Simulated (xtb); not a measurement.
xtb 6.7.1, GFN2-xTB: Ni(fmdH)(nacnac)(NH3)2, charge 0, multiplicity 3, 37 atoms. The geometry is a generated start, not checked to be a minimum at this level.

run flags: --grad
method: GFN2-xTB
--acc: 1 (default)
--etemp (K): 300 (default)
basis functions: 88
valence electrons: 94

Charge 0 and multiplicity 3 are set for this test and not shown to be the ground state. GFN-xTB has no spin term: --uhf 2 sets the occupations alone.

One run each on 1 thread. Values of broydamp tried: 0.02, 0.05, 0.1, 0.2, 0.4 (default), 0.6, 0.8, 1.

How does the count of SCC iterations change with broydamp, and where is it least?

Fewest SCC iterations, within one of each other: 0.2 with 15, 0.4 (default) with 14. The count rises to 24 at 0.02. All converge to one solution.

```json
[
 {"broydamp": "0.02", "SCC iterations": "24", "end": "same solution"},
 {"broydamp": "0.05", "SCC iterations": "22", "end": "same solution"},
 {"broydamp": "0.1", "SCC iterations": "19", "end": "same solution"},
 {"broydamp": "0.2", "SCC iterations": "15", "end": "same solution"},
 {"broydamp": "0.4 (default)", "SCC iterations": "14", "end": "same solution"},
 {"broydamp": "0.6", "SCC iterations": "16", "end": "same solution"},
 {"broydamp": "0.8", "SCC iterations": "20", "end": "same solution"},
 {"broydamp": "1", "SCC iterations": "20", "end": "same solution"}
]
```
